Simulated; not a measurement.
# MoP under a change: x(Zr) = 0.75, 8 atoms, Cmm2

Base system: MoP (space group P-6m2, No. 187; a = 3.2408 Å, c = 3.1954 Å).

The other end (x = 1) is ZrP (space group P-6m2, No. 187; a hypothetical phase, not in the database extracts checked): 18.98 Å³/atom, gap zero; this end may not be an ambient phase.

Perturbation: Zr replaces 75.0 % of the Mo, ordered in a cell of 8 atoms (starting symmetry Cmm2) and fully relaxed.

All numbers come from Kohn–Sham DFT with the PBE functional, run with PAW and 420 eV plane waves, no spin-orbit coupling. Γ-centred 10×10×8 mesh, Fermi–Dirac width 0.05 eV, for the changed cell.

```tsv
quantity	base	changed	shift
volume per atom	14.53 Å³	17.69 Å³	+3.16 Å³
density	7.25 g/cm³	5.79 g/cm³	-1.46 g/cm³
shortest interatomic distance	4.649 bohr	4.758 bohr	+0.1081 bohr
band gap	zero	zero	–
mixing energy (to 0.01 eV only: unlike meshes or grids) (against an end that may be hypothetical)	–	+0.01 eV/atom	–
deviation of the volume from the linear (Vegard-type) interpolation	–	-1.0 %	–
mean first-shell distances	–	Mo–P 2.579 Å (end compound 2.460 Å), Zr–P 2.639 Å (end compound 2.682 Å)	–
```

Final structure:

```
CELL_PARAMETERS angstrom
      3.37857    -3.47233     0.00000
      3.37857     3.47233     0.00000
      0.00000     0.00000     6.03140
ATOMIC_POSITIONS crystal
  Zr 0.24541 0.75459 0.99885
  Zr 0.75459 0.24541 0.99885
  Mo 0.00000 0.00000 0.50323
  Zr 0.50000 0.50000 0.50352
  P  0.75975 0.75975 0.82228
  P  0.24025 0.24025 0.82228
  P  0.50000 0.00000 0.34217
  P  0.00000 0.50000 0.34217
```

Cost of the whole job for the changed cell (relaxation, final SCF and bands): very roughly 10 core-minutes.

Each cell is one ordered arrangement of few atoms, which overstates ordering effects compared with a random alloy. No phonon test of stability was made. All final runs are without spin polarisation. An odd electron count without spin: MoP and ZrP. ZrP has a high density of states at the Fermi level and may be magnetic at this level.
